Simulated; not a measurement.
**Be under a change: biaxial strain +2.00 %, plane normal [001], relaxed out of plane**

Consider Be in the hcp (Mg type) structure (space group P6_3/mmc, No. 194; a = 2.263 Å, c = 3.566 Å; relaxed with 0.1 eV smearing). Axes: x lies along a and z along c of the hexagonal cell.

The change: tensile biaxial strain of 2.00 % in the plane normal to [001], as in epitaxy on a mismatched substrate; the out-of-plane cell vector and the atoms relax.

All numbers come from an electronic-structure code, PBE, PAW, cutoff 420 eV, spin-orbit coupling left out. Γ-centred 29×29×16 mesh, Fermi–Dirac width 0.1 eV.

The space group stays P6_3/mmc (No. 194) and the shortest interatomic distance increases by 0.013 Å to 2.224 Å. The pressure (mean of the normal stresses, compression positive) goes from zero to -4.1 GPa and the band gap remains zero. The out-of-plane strain comes out as -0.15 %.

Final structure (turned so that z lies along the plane normal):

```xyz
2
Lattice="2.3080 0.0000 0.0000 1.1540 1.9988 0.0000 0.0000 0.0000 3.5609" Properties=species:S:1:pos:R:3 pbc="T T T"
Be     2.3080     1.3325     2.6707
Be     1.1540     0.6663     0.8902
```

Cost of the whole job for the changed cell (relaxation, final SCF and bands): very roughly 30 core-seconds.

Stability against distortions was not tested.
